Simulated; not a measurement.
Start from SnO in the litharge type structure (space group P4/nmm, No. 129; a = 3.7934 Å, c = 4.7643 Å; layered, stacked along the Cartesian z axis).

Level of theory: plane-wave PAW DFT at the r2SCAN+rVV10 level (unnamed code 500 eV), no spin-orbit coupling.

Before the change:

The lattice parameter a comes out as 3.793 Å and the c/a ratio is 1.256. The band gap is practically zero (0.009 eV, between Γ and M), so no gap character is assigned.

The change: every O is replaced by Se; the structure is relaxed again.

Tabulated Pauling electronegativity and covalent radius: O 3.44, 0.66 Å; Se 2.55, 1.20 Å.

### Question
What happens to the lattice parameter a, c/a ratio, band gap and gap character?

### Answer
The lattice parameter a grows by 1.293 Å to 5.086 Å; the c/a ratio falls by 0.409, from 1.256 to 0.847; the band gap becomes 0.27 eV (base: practically zero); the gap character goes from absent to indirect, k = (0, 0.286, 3/8) in the run's primitive reciprocal basis → k = (0.143, 0.143, 3/8) in the run's primitive reciprocal basis.

Whether these cells are dynamically stable was not tested. For SnSe in this form, whether it has been made was not checked. All final runs are without spin polarisation. SnSe kept the space group P4/nmm, but its cell changed shape markedly on relaxing and may have left the parent's structure type. Its gap and band edges are read from the points of a 7×7×8 k-mesh; the true edges may lie between them, which would make the gap smaller. The zero or small gap of SnSe and SnO can change with the level of theory.
